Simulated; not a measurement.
Start of a relaxation of a bare Fe wire along [100], 9 atoms a period:

```xyz
9
Lattice="17.0000 0.0000 0.0000 0.0000 17.0000 0.0000 0.0000 0.0000 2.8300" Properties=species:S:1:pos:R:3 pbc="T T T"
Fe     5.6700     8.5000     0.0000
Fe     7.0850     7.0850     1.4150
Fe     7.0850     9.9150     1.4150
Fe     8.5000     5.6700     0.0000
Fe     8.5000     8.5000     0.0000
Fe     8.5000    11.3300     0.0000
Fe     9.9150     7.0850     1.4150
Fe     9.9150     9.9150     1.4150
Fe    11.3300     8.5000     0.0000
```
Starting moments (μB, in the order of the record's atoms Fe Fe Fe Fe Fe Fe Fe Fe Fe): 2.7 2.7 2.7 2.7 2.7 2.7 2.7 2.7 2.7.

These are PBE (plane waves to 420 eV, PAW) values and carry that method's errors. Mesh 1×1×22. Collinear spin, started with parallel moments. It repeats along c; a and b span vacuum. An idealised model, cut from the bulk lattice. No Hubbard term is applied. Fermi–Dirac width 0.05 eV. Atoms and the period are free.

**Question.** What does it relax into, and how much energy is released?

**Answer.** The free energy falls by 0.246 eV a period.

```xyz
9
Lattice="17.0000 0.0000 0.0000 0.0000 17.0000 0.0000 0.0000 0.0000 2.6553" Properties=species:S:1:pos:R:3 pbc="T T T"
Fe     5.6288     8.5000     0.0000
Fe     7.0492     7.0492     1.3276
Fe     7.0492     9.9508     1.3276
Fe     8.5000     5.6288     0.0000
Fe     8.5000     8.5000     0.0000
Fe     8.5000    11.3712     0.0000
Fe     9.9508     7.0492     1.3276
Fe     9.9508     9.9508     1.3276
Fe    11.3712     8.5000     0.0000
```
